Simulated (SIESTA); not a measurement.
Worked example: relaxation of cell and atoms of Sr₂Sb (I4/mmm, 6 atoms in the cell) in SIESTA.

Computed with SIESTA with GGA PBEsol, numerical atomic orbitals DZP, PseudoDojo PBEsol standard norm-conserving potentials (rewritten from UPF to PSML).

```
Sr2Sb
1.0
   -2.52963     2.52963     8.92548
    2.52963    -2.52963     8.92548
    2.52963     2.52963    -8.92548
Sr Sb
4 2
Direct
  0.00000   0.50000   0.50000
  0.50000   0.00000   0.50000
  0.32191   0.32191   0.00000
  0.67809   0.67809   0.00000
  0.13467   0.13467   0.00000
  0.86533   0.86533   0.00000
```

Reference input (self-consistent single point, DFT, GGA PBEsol, numerical atomic orbitals DZP, PseudoDojo PBEsol standard norm-conserving potentials (rewritten from UPF to PSML)): XC.functional = GGA; XC.authors = PBEsol; potentials = PseudoDojo PBEsol standard; PAO.BasisSize = DZP; PAO.EnergyShift = 0.01 Ry; MeshCutoff = 300 Ry; kgrid.MonkhorstPack = 4 4 4; OccupationFunction = FD; ElectronicTemperature = 100 meV; MaxSCFIterations = 150; SCF.Mixer.Method = Broyden; SCF.Mixer.Weight = 0.1. This run's input differs from it in these lines:

```diff
@@ -45,2 +45,7 @@
 Diag.ParallelOverK           true
+MD.TypeOfRun                 FIRE
+MD.Steps                     40
+MD.MaxForceTol               0.02 eV/Ang
+MD.VariableCell              true
+MD.MaxStressTol              0.05 GPa
 WriteForces                  true
```

Log, with long lists cut:

```
        iscf     Eharris(eV)        E_KS(eV)     FreeEng(eV)     dDmax    Ef(eV) dHmax(eV)
   scf:    1    -8645.154305    -8657.410179    -8657.438789  1.492063 -3.243892  3.134177
   scf:    2    -8657.929317    -8657.676156    -8657.704793  0.021502 -3.259112  2.658582
   scf:    3    -8658.517231    -8658.192355    -8658.222885  0.085414 -3.297391  0.988739
   scf:    4    -8658.273433    -8658.236298    -8658.267857  0.036461 -3.286505  0.214689
   scf:    5    -8658.241021    -8658.238977    -8658.270961  0.012129 -3.283827  0.017672
   [... 12 lines left out ...]
   scf:   18    -8658.239025    -8658.239025    -8658.271037  0.000014 -3.282392  0.000167
   scf:   19    -8658.239025    -8658.239025    -8658.271037  0.000012 -3.282384  0.000150
   scf:   20    -8658.239025    -8658.239025    -8658.271037  0.000011 -3.282376  0.000135
   scf:   21    -8658.239025    -8658.239025    -8658.271037  0.000010 -3.282370  0.000121
SCF Convergence by DM+H criterion
max |DM_out - DM_in|         :     0.0000098298
max |H_out - H_in|      (eV) :     0.0001208760
SCF cycle converged after 21 iterations

Using DM_out to compute the final energy and forces

siesta: E_KS(eV) =            -8658.2390

siesta: E_KS - E_eggbox =     -8658.2390

siesta: Atomic forces (eV/Ang):
     1   -0.000000    0.000000   -0.000000
     2    0.000000   -0.000000    0.000000
     3   -0.000033   -0.000033   -0.076911
     4    0.000033    0.000033    0.076911
     5    0.000007    0.000007   -0.183011
     6   -0.000007   -0.000007    0.183011
   Tot   -0.000000   -0.000000    0.000000
   Max    0.183011
   Res    0.066172    sqrt( Sum f_i^2 / 3N )
   Max    0.183011    constrained

   [... lines left out ...]
siesta: Pressure (static):         17.95008179  kBar
siesta: Pressure (total):         17.95008179  kBar
No target stress found, assuming hydrostatic MD.TargetPressure.
Target stress (kBar)
outcell: Cell volume (Ang**3)        :    242.4612
        iscf     Eharris(eV)        E_KS(eV)     FreeEng(eV)     dDmax    Ef(eV) dHmax(eV)
siesta: Pressure (static):          0.28395962  kBar
siesta: Pressure (total):          0.28395962  kBar
outcell: Cell volume (Ang**3)        :    242.4612
siesta: FreeEng =     -8658.363282
   [... lines left out ...]
              2.003   2.003   2.003   2.003   2.003   0.004   0.008   0.020

              0.008   0.013

mulliken: Qtot =       70.000

Mulliken Atomic Populations:
Atom #   charge [q] valence [e]  Species
     1     0.264480    9.735520  Sr
     2     0.264480    9.735520  Sr
     3     0.411335    9.588665  Sr
     4     0.411335    9.588665  Sr
     5    -0.675815   15.675815  Sb
     6    -0.675815   15.675815  Sb
 Total     0.000000
```

The run converged. 

Summary of the result:
- Free energy E − TS = -8658.3633 eV
- Fermi level (on the code's own zero) = -3.19 eV
- Pressure = 0.03 GPa
- Largest force (vector length) = 0.013 eV/Å
- Final cell = a = b = 9.721 Å, c = 9.736 Å, α = β = 149.06°, γ = 44.36°
- Final volume per atom = 40.41 Å³
- Relaxation steps = 33

The starting cell comes from a database of computed structures (which also holds hypothetical and non-ambient phases and stackings), without a prior relaxation at this level. Its lattice was rescaled by a random factor within 2.5 % of one. In I4/mmm the three edges of this primitive cell are equal. The small difference between a = b and c in the final cell is numerical noise, not a real distortion: the stress on the symmetric starting cell already has small shear parts that symmetry forbids. Values carry the incompleteness of an atom-centred basis. The run gives no clean gap (levels at the Fermi energy touch, overlap or are partly filled at this smearing), which alone does not show that the compound is a metal.

Cost on one core of a shared machine: roughly 8 min.
